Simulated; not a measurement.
Consider Cs in the bcc (W type) structure (space group Im-3m, No. 229; a = 6.010 Å).

Modification: Sr takes the place of Cs on all its sites, then cell and atoms are relaxed.

Levels (PAW, earlier PAW set): PBEsol (420 eV, without spin-orbit coupling); r2SCAN (500 eV, no spin-orbit coupling).

The geometry is relaxed with PBEsol.

PBEsol pressure: 0.0 GPa

**Question.** How does going to r2SCAN change the pressure?

**Answer.** The pressure goes from zero to 1.1 GPa.

Single points use the geometry relaxed with PBEsol. Their cutoffs differ, which shifts pressures a little. No phonon test of stability was made. All final runs are without spin polarisation. This is not the structure that Sr has at room temperature and ambient pressure.
